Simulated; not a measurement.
Antifluorite K₂Te: smallest direct gap on the k points sampled by level of theory

No measured value is used here.

```csv
level (code),value (eV),cell (Å³/atom)
LDA+SOC,1.80,45.41
BLYP,2.28,45.41
PBEsol+SOC,(withheld),44.19
B3LYP (VWN-RPA form),(withheld),47.37
HSE06+SOC,2.77,45.41
PBE0,3.63,45.81
Hartree–Fock,(withheld),50.82
G0W0@HSE06,4.15,45.41
G0W0@PBEsol,3.64,45.41
```

Q: Fill in the missing entries.

A: 
- PBEsol+SOC, value (eV): 2.02
- B3LYP (VWN-RPA form), value (eV): 3.25
- Hartree–Fock, value (eV): 7.59

At these levels the smallest gap is indirect and lower: LDA+SOC 1.74, BLYP 2.23, PBEsol+SOC 1.95, HSE06+SOC 2.72, B3LYP (VWN-RPA form) 3.22, PBE0 3.58, Hartree–Fock 7.58 eV. Computed values are for a static lattice. Spin–orbit coupling is included only where a level's name says +SOC; with heavier elements it mostly lowers gaps and can invert bands.  PBEsol+SOC, B3LYP (VWN-RPA form), PBE0, Hartree–Fock: the relaxation could not lower the start's symmetry, so the cell can be a saddle point above a distorted one. Hartree–Fock: the cell is over a tenth larger than the published one (the phase is the same; Hartree–Fock leaves out correlation, and with it the dispersion that draws the ions closer). G0W0@HSE06: GW on a hybrid start was not checked against another program. Values are at a fixed cell, not relaxed at this level and not confirmed as the measured one; PBEsol+SOC at the level's own equilibrium cell; B3LYP (VWN-RPA form) at the level's own equilibrium cell; PBE0 at the level's own equilibrium cell; Hartree–Fock at the level's own relaxed cell. Cutoffs and k meshes differ between the levels. The program's density-functional and Hartree–Fock values are scalar-relativistic unless marked +SOC, with PAW data made under PBE.
